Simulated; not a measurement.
Migration barriers of interstitials in oxides: PBE bands (plane waves to 420 eV, PAW, climbing-image NEB) beside r2SCAN single points (500 eV) at the PBE geometries. Forward barriers of single hops from the lowest site run, static nuclei, no finite-size correction. The rows are a random draw from the bands that converged and passed our checks of state and shape. Saddle orders were checked for a part of the study's bands only and are not shown. Charge states are imposed.

```csv
Defect,Route,"Hop (Å), direction in the unit cell","End over start, densest mesh run (eV)",Cell and PBE mesh,r2SCAN k-points,PBE (eV)
"interstitial Mg in monoclinic ZrO2, charge +2",Mg moves farthest,"3.48 along (0.00, 0.42, 0.50)",0.00,"96 sites, Γ",same mesh,2.45
"interstitial Li in rutile SnO2, charge +1",Li moves farthest,"1.62 along (0.00, 0.00, -0.50)",0.00,"72 sites, one k-point at (0.250, 0.250, 0.250)",same mesh,0.13
"interstitial Cu in corundum, charge +1",Cu moves farthest,"2.57 along (0.32, 0.61, -0.01)",0.98,"120 sites, Γ",same mesh,1.66
"interstitial Na in cuprite, charge +1",Na moves farthest,"1.47 along (0.00, 0.26, 0.23)",0.00,"48 sites, one k-point at (0.250, 0.250, 0.250)",same mesh,0.07
"interstitial Ag in beta Ga2O3, charge +1",Ag moves farthest,"1.56 along (0.00, 0.51, 0.00)",0.00,"120 sites, Γ",same mesh,0.20
"interstitial Y in monoclinic ZrO2, charge +3",Y moves farthest,"3.49 along (0.00, 0.43, 0.50)",0.00,"96 sites, Γ",same mesh,3.94
"interstitial Na in rutile SnO2, charge +1",Na moves farthest,"3.41 along (0.50, 0.50, 0.00)",0.00,"72 sites, one k-point at (0.250, 0.250, 0.250)",same mesh,2.73
"interstitial F in rock-salt CaO, charge -1",F moves farthest,"2.41 along (0.00, 0.00, -0.50)",0.00,"64 sites, Γ",same mesh,1.10
```

What does r2SCAN give for each row, and how does it differ from PBE over these rows?

In the order of the rows: 2.50, 0.16, 1.70, 0.11, 0.16, 4.14, 2.74, 1.20 eV. Against PBE it lies higher in 5 of 8 rows and lower in 1 (differences over 0.03 eV). The mean difference is +0.05 eV (median +0.04) and the mean size 0.06 eV; the largest, +0.20 eV, is in row 6.
